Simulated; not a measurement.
# Ir with two functionals, tensor shear ε_xz = +0.53 %

Base system: Ir in the fcc (Cu type) structure (space group Fm-3m, No. 225; a = 3.871 Å; relaxed with 0.1 eV smearing). Axes: x, y, z lie along the cube axes.

(Cell as relaxed with PBE.)

Levels (PAW, earlier PAW set): PBE (420 eV, no SOC); PBEsol (420 eV, no SOC).

Each level relaxes its own structure.

```csv
base,PBE,PBEsol
volume per atom,14.50 Å³,14.06 Å³
lattice parameter a,3.871 Å,3.831 Å
band gap,zero,zero
```

It is then changed as follows: tensor shear ε_xz = +0.53 % (engineering shear γ = 0.0106), atoms relaxed at fixed cell.

```csv
quantity,PBE,PBEsol
energy relative to the base (free energy F),+1.3 meV/atom,+1.4 meV/atom
"pressure (mean of the normal stresses, compression positive)",0.1 GPa,0.1 GPa
```

The two agree on the pressure. Neither level is exact; PBEsol is the comparison here, not a measurement.

The cells carry an imposed strain or load. Whether these cells are dynamically stable was not tested. All final runs are without spin polarisation.
